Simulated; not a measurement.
Consider a (001) superlattice of 3 layers of CaO and 1 of NaF (both in the rock salt type), in-plane lattice that of NaF; the cell holds Ca3O3Na1F1.

All values below come from PBE (plane waves to 420 eV, PAW). Spin–orbit coupling is left out; PBE gaps are too small against experiment. Its k-point mesh 7×7×3, Fermi–Dirac width 0.01 eV.

Question: Predict its period and gap.

Answer: The period is 9.78 Å and the in-plane lattice vector is 3.324 Å. The strain of bulk CaO held on this lattice, in plane and along the normal comes out as -2.71 %, then +1.65 % and the PBE gap of the superlattice over the mesh and listed points off it is 3.92 eV.
